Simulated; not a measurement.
DFT, PBEsol, plane waves, the program's default PAW files, spin-polarised: Si2Ni, atoms displaced (from the phase in space group 225, mp-2291), 3 atoms, spin-polarised from a ferromagnetic start (2 μB on Ni), ending non-magnetic. Basis and mesh were picked for this test and aren't claimed converged.

- cell = 3.81, 3.81, 3.81 Å; 60, 60, 60°
- distance to the nearest atom = 2.26 to 2.27 Å
- task = single point
- k mesh = 6×6×6
- hamiltonian.xc = pbesol
- kind of files = paw
- scf.occupations.method = fermi_dirac
- scf.occupations.width = 0.05 eV
- output.forces = true
- magnetization.spin_polarized = true
- binding of workers (--pin) = off
- k-point pools (--kpoint-pools) = 1
- memory maximum (--max-ram) = 8GiB
- accuracy = medium (default)
- basis.precision = auto (default)
- basis.xc_grid = 2 (default)
- scf.eigensolver.kind = auto (default)
- scf.convergence.dr2_threshold = 1e-07 (default)
- scf.lower_state_search = light (default)
- k-points after symmetry (for each spin) = 112
- bands at the start = 18
- electrons = 26
- plane waves at Γ = 749
- cutoff (eV) = 420
- FFT grid = 27×27×27
- symmetry operations = 1

Settings of this run: scf.mixing.algorithm = anderson, scf.mixing.preconditioner = auto, scf.mixing.ndim = 4, scf.algorithm = auto; 4 threads.

```tsv
iteration	dr2 (eV)	Hψ
1	1.85e0	19760
2	1.29e0	8452
3	6.46e-1	6441
4	2.68e-1	7881
5	7.67e-3	7804
6	3.59e-2	8092
7	3.07e-2	5697
8	2.44e-3	8077
9	4.66e-4	7359
10	1.46e-4	5806
11	4.83e-5	6294
12	2.70e-5	6911
13	1.23e-5	4032
14	2.73e-7	6388
15	5.46e-7	5191
16	8.01e-7	5337
17	1.91e-7	7111
18	6.49e-8	5547
19	4.57e-8	4032
20	6.42e-9	13547
21	1.60e-9	11044
22	4.27e-10	11880
23	4.82e-10	10258
24	1.97e-9	10669
```

It converged after 24 SCF iterations.

Problem. Which change of one setting makes this cycle converge in far fewer steps?

Solution. One answer among several that fit: scf.mixing.algorithm = auto (default) (13 SCF iterations), all else kept. The other changes of this size gave: scf.mixing.ndim = 16 (15); scf.mixing.ndim = not set (18); scf.mixing.ndim = 1 (50). In that run the program took: scf.mixing.algorithm MSR1, scf.eigensolver.kind band_cg, --slots 4. The change moves the result by: energy under 0.001 meV/atom, forces (largest component) under 0.001 meV/Å, magnetization under 0.001 μB/atom, absolute magnetization under 0.001 μB/atom. Counts are of single runs.

Keys are those of the program.
